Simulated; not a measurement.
Start from AlRu in the CsCl type structure (space group Pm-3m, No. 221; a = 3.0048 Å; relaxed with 0.1 eV smearing). Axes: x, y, z lie along the cube axes.

Level of theory: DFT with PBE, PAW potentials and a 420 eV plane-wave cutoff, spin-orbit coupling left out.

Strains are applied to the cell and any free atomic positions relax; under biaxial strain the out-of-plane vector relaxes too.

One change was made to it. Results:

The pressure (mean of the normal stresses, compression positive) goes from zero to 3.6 GPa; the energy rises by 5.6 meV/atom.

Task: Which change produced these results?
A) biaxial strain −1.25 %, plane normal [111], relaxed out of plane
B) biaxial strain −2.08 %, plane normal [111], relaxed out of plane
C) biaxial strain +0.42 %, plane normal [111], relaxed out of plane
D) biaxial strain −2.50 %, plane normal [111], relaxed out of plane

Result: A, biaxial strain −1.25 %, plane normal [111], relaxed out of plane. For comparison, the energy relative to the base in the other runs: biaxial strain +0.42 %, plane normal [111], relaxed out of plane gives +0.6 meV/atom; biaxial strain −2.08 %, plane normal [111], relaxed out of plane gives +16 meV/atom; biaxial strain −2.50 %, plane normal [111], relaxed out of plane gives +23 meV/atom.

No phonon test of stability was made. All final runs are without spin polarisation.
